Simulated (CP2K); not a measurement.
Checking a run of CP2K on ZnMo₂Se₄ (P3m1, 7 atoms in the cell). The aim is a self-consistent single point with DFT PBEsol, GPW, DZVP-MOLOPT-SR-GTH basis, GTH-PBE potentials (GTH_POTENTIALS).

Cell that was meant: a = 3.3545 Å, b = 3.3545 Å, c = 18.0971 Å, α = 90.00°, β = 90.00°, γ = 120.00°.

Part of the input:

```
      EPS_DEFAULT 1E-10
    &END QS
    &MGRID
      CUTOFF [eV] 600
      REL_CUTOFF 50
      NGRIDS 5
    &END MGRID
```

Log, with long lists cut:

```
 GLOBAL| Method name                                                        CP2K
   [... lines left out ...]
                        No outer SCF

 Extrapolation method: initial_guess

 Number of electrons:                                                         64
 Number of occupied orbitals:                                                 32
 Number of molecular orbitals:                                                43

 Number of orbital functions:                                                129
 Number of independent orbital functions:                                    129
 SCF WAVEFUNCTION OPTIMIZATION

  Step     Update method      Time    Convergence         Total energy    Change
     1 NoMix/Diag. 0.20E+00      -     1.99481407      -235.5391378617 -2.36E+02
     2 Broy./Diag. 0.20E+00      -     1.98452397      -240.0413994964 -4.50E+00
     3 Broy./Diag. 0.20E+00      -     0.38323861      -238.7874262341  1.25E+00
     4 Broy./Diag. 0.20E+00      -     0.16088496      -235.8877956750  2.90E+00
     5 Broy./Diag. 0.20E+00      -     0.95322653      -235.5901408025  2.98E-01
     6 Broy./Diag. 0.20E+00      -     0.00593707      -236.3676360918 -7.77E-01
   [... 39 lines left out ...]
    46 Broy./Diag. 0.20E+00      -     0.00000045      -235.2467699679 -3.43E-06
    47 Broy./Diag. 0.20E+00      -     0.00000013      -235.2467699899 -2.20E-08
    48 Broy./Diag. 0.20E+00      -     0.00000018      -235.2467686636  1.33E-06
    49 Broy./Diag. 0.20E+00      -     0.00000009      -235.2467677668  8.97E-07
  *** SCF run converged in    49 steps ***

  Overlap energy of the core charge distribution:               0.00000000005889
  Self energy of the core charge distribution:               -416.46607288969807
  Core Hamiltonian energy:                                     99.71275769870812
  Hartree energy:                                             114.13824864872649
  Exchange-correlation energy:                                -32.62810024875360
  Electronic entropic energy:                                  -0.00360097548017
  Fermi energy:                                                 0.21943944546853

  Total energy:                                              -235.24676776678095
  Total energy (extrapolated to T->0):                       -235.24496727904088

   [... lines left out ...]
 STRESS|                        x                   y                   z
 STRESS|      x        3.69557991810E+05  -2.72321991795E+04  -8.81084407244E+01
 STRESS|      y       -2.72321991795E+04   3.38113012602E+05   5.08909214548E+01
 STRESS|      z       -8.81084407244E+01   5.08909214548E+01   3.43745893519E+05
 STRESS| 1/3 Trace                                             3.50472299310E+05
```

**Question.** Can these results be used? Check the input.

**Answer.** The run is not sound. The fault is an energy in the wrong unit. The label [eV] sets CUTOFF to 600 eV, far below the 600 Ry that was meant (1 Ry is 13.6 eV), so the density grid is much too coarse. To fix it, drop the label: CP2K reads a bare CUTOFF in Ry. The run converged in 49 iterations without an error; against the sound input the free energy goes down by 3.16 eV/atom, the pressure goes from -5.37 to 35.05 GPa, the largest force goes from 0.753 to 10.72 eV/Å and no clean gap remains on the mesh (levels overlap or are partly filled), against 0.87 eV before.

An input that runs soundly differs in these lines (not the only fix; some lines may just follow from the change or write a value another way):
```diff
-      CUTOFF [eV] 600
+      CUTOFF 600
```

With that input, the run converged in 23 iterations: free energy E − TS -6379.2624 eV; top of the valence band (on the code's own zero) 5.19 eV; gap on the k-point mesh 0.87 eV; pressure -5.37 GPa; largest force (vector length) 0.753 eV/Å (DFT PBEsol, GPW, DZVP-MOLOPT-SR-GTH basis, GTH-PBE potentials (GTH_POTENTIALS)).

On the sound input: the starting cell comes from a database of computed structures (which also holds hypothetical and non-ambient phases and stackings), without a prior relaxation at this level. Its lattice was rescaled by a random factor within 2.5 % of one. Values carry the incompleteness of an atom-centred basis. The potentials were made for another functional than the one used. With a pressure of about -5 GPa the cell is away from its equilibrium volume at this level.
